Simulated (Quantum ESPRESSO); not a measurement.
Output of a Quantum ESPRESSO run (abridged):

```
     G-vector sticks info
     --------------------
     sticks:   dense  smooth     PW     G-vecs:    dense   smooth      PW
     Sum        1453     735    227                40537    14391    2489

     bravais-lattice index     =            5
     lattice parameter (alat)  =       7.6544  a.u.
     unit-cell volume          =     419.4860 (a.u.)^3
     number of atoms/cell      =            5
     number of atomic types    =            3
     number of electrons       =        42.00
     number of Kohn-Sham states=           25
     kinetic-energy cutoff     =      40.0000  Ry
     charge density cutoff     =     320.0000  Ry
     scf convergence threshold =      1.0E-11
     mixing beta               =       0.7000
     number of iterations used =            8  plain     mixing
     Exchange-correlation= SLA  PW   PSX  PSC
                           (   1   4  10   8   0   0   0)

     crystal axes: (cart. coord. in units of alat)
               a(1) = (   0.624044  -0.360292   0.693367 )
               a(2) = (   0.000000   0.720584   0.693367 )
               a(3) = (  -0.624044  -0.360292   0.693367 )

     reciprocal axes: (cart. coord. in units 2 pi/alat)
               b(1) = (  0.801225 -0.462588  0.480746 )
               b(2) = (  0.000000  0.925175  0.480746 )
               b(3) = ( -0.801225 -0.462588  0.480746 )

     ./ag_pbesol_v1.4.uspp.F.UPF
     Pseudo is Ultrasoft + core correction, Zval = 19.0
     Using radial grid of  887 points,  6 beta functions with:
     Q(r) pseudized with  6 coefficients,  rinner =    1.300   1.300   1.300
                                                       1.300   1.300

     ./n_pbesol_v1.2.uspp.F.UPF
     Pseudo is Ultrasoft + core correction, Zval =  5.0
     Using radial grid of  729 points,  4 beta functions with:
     Q(r) pseudized with  8 coefficients,  rinner =    0.900   0.900   0.900

     ./o_pbesol_v1.2.uspp.F.UPF
   [... lines left out ...]
         4        O      tau(   4) = (   0.2649723  -0.1529819   1.1989916  )
         5        O      tau(   5) = (   0.0000000   0.3059637   1.1989916  )

   Crystallographic axes

     site n.     atom                  positions (cryst. coord.)
         1        Ag     tau(   1) = (  0.9980400  0.9980400  0.9980400  )
         2        N      tau(   2) = (  0.5741100  0.5741100  0.5741100  )
         3        O      tau(   3) = (  0.4348750  0.4348750  0.8594800  )
         4        O      tau(   4) = (  0.8594800  0.4348750  0.4348750  )
         5        O      tau(   5) = (  0.4348750  0.8594800  0.4348750  )

     number of k points=    32  Fermi-Dirac smearing, width (Ry)=  0.0007
                       cart. coord. in units 2pi/alat
        k(    1) = (   0.0000000   0.0000000   0.0000000), wk =   0.0092593
        k(    2) = (  -0.1335375  -0.0770979   0.0801243), wk =   0.0555556
        k(    3) = (  -0.2670750  -0.1541958   0.1602486), wk =   0.0555556
   [... 29 lines left out ...]

     Dense  grid:    40537 G-vectors     FFT dimensions: (  45,  45,  45)

     Smooth grid:    14391 G-vectors     FFT dimensions: (  32,  32,  32)

     Initial potential from superposition of free atoms

     starting charge      41.4999, renormalised to      42.0000
     Self-consistent Calculation

     iteration #  1     ecut=    40.00 Ry     beta= 0.70
     Davidson diagonalization with overlap

---- Real-time Memory Report at c_bands before calling an iterative solver
           176 MiB given to the printing process from OS
            52 MiB allocation reported by mallinfo(arena+hblkhd)
------------------
     ethr =  1.00E-02,  avg # of iterations =  2.1

     total energy              =    -411.57576980 Ry
     estimated scf accuracy    <       0.79838365 Ry

     iteration #  2     ecut=    40.00 Ry     beta= 0.70
     Davidson diagonalization with overlap

---- Real-time Memory Report at c_bands before calling an iterative solver
           224 MiB given to the printing process from OS
            87 MiB allocation reported by mallinfo(arena+hblkhd)
------------------
     ethr =  1.90E-03,  avg # of iterations =  3.0

     total energy              =    -411.79079129 Ry
     estimated scf accuracy    <       1.04713571 Ry

     iteration #  3     ecut=    40.00 Ry     beta= 0.70
   [... lines left out ...]
------------------
     ethr =  1.90E-03,  avg # of iterations =  2.0

     total energy              =    -411.97571095 Ry
     estimated scf accuracy    <       0.00569041 Ry

   [... 7 blocks of this kind left out ...]

     iteration # 11     ecut=    40.00 Ry     beta= 0.70
     Davidson diagonalization with overlap

---- Real-time Memory Report at c_bands before calling an iterative solver
           230 MiB given to the printing process from OS
            90 MiB allocation reported by mallinfo(arena+hblkhd)
------------------
     ethr =  4.93E-12,  avg # of iterations =  2.0

     total energy              =    -411.97930862 Ry
     estimated scf accuracy    <          6.4E-11 Ry

     iteration # 12     ecut=    40.00 Ry     beta= 0.70
     Davidson diagonalization with overlap

---- Real-time Memory Report at c_bands before calling an iterative solver
           230 MiB given to the printing process from OS
            90 MiB allocation reported by mallinfo(arena+hblkhd)
------------------
     ethr =  1.52E-13,  avg # of iterations =  3.0
     End of self-consistent calculation

          k = 0.0000 0.0000 0.0000 (  1793 PWs)   bands (ev):

   -82.9928 -46.6013 -46.5201 -46.5201 -20.8634 -15.0230 -15.0230  -4.6240
    -2.4261  -1.8990  -1.8990   2.8209   2.8209   2.9481   2.9481   4.4124
     4.5596   4.5596   5.2698   5.2698   5.3035   8.1226   9.3316  13.7896
    16.7068

     occupation numbers
     1.0000   1.0000   1.0000   1.0000   1.0000   1.0000   1.0000   1.0000
     1.0000   1.0000   1.0000   1.0000   1.0000   1.0000   1.0000   1.0000
     1.0000   1.0000   1.0000   1.0000   1.0000   0.0000   0.0000   0.0000
     0.0000

          k =-0.1335-0.0771 0.0801 (  1803 PWs)   bands (ev):

   -82.9928 -46.6017 -46.5201 -46.5201 -20.8526 -15.0538 -15.0224  -4.4692
    -2.4970  -1.9488  -1.8524   2.6611   2.6641   2.9374   3.0493   4.2357
     4.4000   4.5856   5.1980   5.2251   5.6311   8.4891   9.4734  13.8140
    15.5975

     occupation numbers
     1.0000   1.0000   1.0000   1.0000   1.0000   1.0000   1.0000   1.0000
     1.0000   1.0000   1.0000   1.0000   1.0000   1.0000   1.0000   1.0000
     1.0000   1.0000   1.0000   1.0000   1.0000   0.0000   0.0000   0.0000
     0.0000

   [... 30 blocks of this kind left out ...]

     the Fermi energy is     7.4412 ev

!    total energy              =    -411.97930862 Ry
     estimated scf accuracy    <          3.7E-12 Ry
     smearing contrib. (-TS)   =      -0.00000000 Ry
     internal energy E=F+TS    =    -411.97930862 Ry

     The total energy is F=E-TS. E is the sum of the following terms:
     one-electron contribution =    -228.07422701 Ry
     hartree contribution      =     131.28439135 Ry
     xc contribution           =     -55.49280929 Ry
     ewald contribution        =    -259.69666367 Ry

     convergence has been achieved in  12 iterations

     Forces acting on atoms (cartesian axes, Ry/au):

     atom    1 type  1   force =     0.00000000    0.00000000   -0.00019374
     atom    2 type  2   force =     0.00000000    0.00000000   -0.00155575
     atom    3 type  3   force =    -0.05203358   -0.03004160    0.00058316
     atom    4 type  3   force =     0.05203358   -0.03004160    0.00058316
     atom    5 type  3   force =     0.00000000    0.06008320    0.00058316

     Total force =     0.104084     Total SCF correction =     0.000008

          total   stress  (Ry/bohr**3)                   (kbar)     P=       33.53
   0.00040005  -0.00000000  -0.00000000           58.85       -0.00       -0.00
   0.00000000   0.00040005   0.00000000            0.00       58.85        0.00
   0.00000000   0.00000000  -0.00011630            0.00        0.00      -17.11

   JOB DONE.
```

**Question.** What input produced this log?

**Answer.** Other spellings and defaults could give the same log, and not every line can be read from it. The input that was run (DFT, PBEsol, plane waves, GBRV 1.5 ultrasoft (PBESOL) pseudopotentials):

```fortran
&CONTROL
  calculation = 'scf',
  outdir = './out',
  pseudo_dir = './',
  verbosity = 'high',
  tprnfor = .true.,
  tstress = .true.,
/
&SYSTEM
  ibrav = 5,
  A = 4.05053125,
  cosAB = 0.2211373629,
  nat = 5,
  ntyp = 3,
  ecutwfc = 40,
  ecutrho = 320,
  occupations = 'smearing',
  smearing = 'fermi-dirac',
  degauss = 0.000734986,
/
&ELECTRONS
  conv_thr = 1.0e-11,
/
ATOMIC_SPECIES
Ag   107.8682  ag_pbesol_v1.4.uspp.F.UPF
N     14.0070  n_pbesol_v1.2.uspp.F.UPF
O     15.9990  o_pbesol_v1.2.uspp.F.UPF
ATOMIC_POSITIONS {crystal}
Ag    0.99804000    0.99804000    0.99804000
N     0.57411000    0.57411000    0.57411000
O     0.43487500    0.43487500    0.85948000
O     0.85948000    0.43487500    0.43487500
O     0.43487500    0.85948000    0.43487500
K_POINTS {automatic}
6 6 6  0 0 0
```

The starting cell comes from a database of computed structures (which also holds hypothetical and non-ambient phases and stackings), without a prior relaxation at this level. Its lattice was rescaled by a random factor within 2.5 % of one. With a pressure of about 3 GPa the cell is away from its equilibrium volume at this level. Forces in this geometry exceed 1 eV/Å.
